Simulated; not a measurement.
Start of a relaxation of a one-dimensional NaF body, 2 atoms a period:

```xyz
2
Lattice="11.0000 0.0000 0.0000 0.0000 11.0000 0.0000 0.0000 0.0000 4.2300" Properties=species:S:1:pos:R:3 pbc="T T T"
Na     5.5000     5.5000     0.0000
F      5.5000     5.5000     2.1150
```

Level of theory: PBE (plane waves to 420 eV, PAW). Mesh 1×1×72. No spin polarisation. Periodic along z alone, with about 11 Å of vacuum beside it. A hypothetical model. Fermi–Dirac width 0.02 eV. Atoms and the period are free, but the symmetry of the start keeps the chain straight and evenly spaced; bent or paired forms weren't tried.

Q: What does it relax into, and how much energy is released?

A: The free energy falls by 0.015 eV a period.

```xyz
2
Lattice="11.0000 0.0000 0.0000 0.0000 11.0000 0.0000 0.0000 0.0000 4.1284" Properties=species:S:1:pos:R:3 pbc="T T T"
Na     5.5000     5.5000     0.0000
F      5.5000     5.5000     2.0642
```
